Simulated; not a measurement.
Some atoms of an NVE trajectory of CdTe (zinc blende), cell Cd32Te32, with the crystal as the starting point [in the run: it stayed crystalline; mean temperature 511 K (target 490 K); density 5.40 g/cm³, volume +9 % from the start crystal's]; time step 4.0 fs, velocity Verlet. Method: PBE, large-core Te (plane waves, PAW). On the run's last frame a denser k-mesh moved the forces by 0.013 eV/Å rms, the static pressure by -0.15 GPa and the free energy by -31 meV/atom, which is about how far such values are converged.

| atom | mass (u) | x y z (Å) | v (Å/fs) | F (eV/Å) |
|---|---|---|---|---|
| Cd4 | 112.414 | 3.51786 2.95540 -0.00590 | -0.000565 -0.000581 -0.001750 | -0.4792 0.1706 -0.7381 |
| Te21 | 127.600 | 1.58285 8.14507 4.90405 | 0.000131 -0.001276 0.001477 | 0.2706 0.0839 0.6106 |
| Cd27 | 112.414 | 3.55786 6.74592 9.84488 | -0.001706 0.000537 -0.000276 | -0.0162 0.2765 -0.4903 |
| Cd50 | 112.414 | 6.93862 9.76306 3.09170 | 0.002536 0.001515 0.003070 | -0.2939 -0.4334 0.3093 |
| Cd59 | 112.414 | 10.00431 6.35685 9.63549 | 0.002191 0.000276 -0.001091 | 0.1545 0.0625 0.1478 |
| Te62 | 127.600 | 8.36040 11.58193 8.47165 | 0.000267 -0.001620 0.000486 | -0.2285 -0.1601 -0.0742 |

Give their positions one step later.

x' = x + vΔt + FΔt²/(2m), with 1 eV/(Å·u) = 0.0096485 Å/fs².
| atom | x' y' z' (Å) |
|---|---|
| Cd4 | 3.51527 2.95320 -0.01341 |
| Te21 | 1.58354 8.14001 4.91033 |
| Cd27 | 3.55102 6.74826 9.84344 |
| Cd50 | 6.94856 9.76882 3.10419 |
| Cd59 | 10.01318 6.35800 9.63123 |
| Te62 | 8.36133 11.57535 8.47355 |
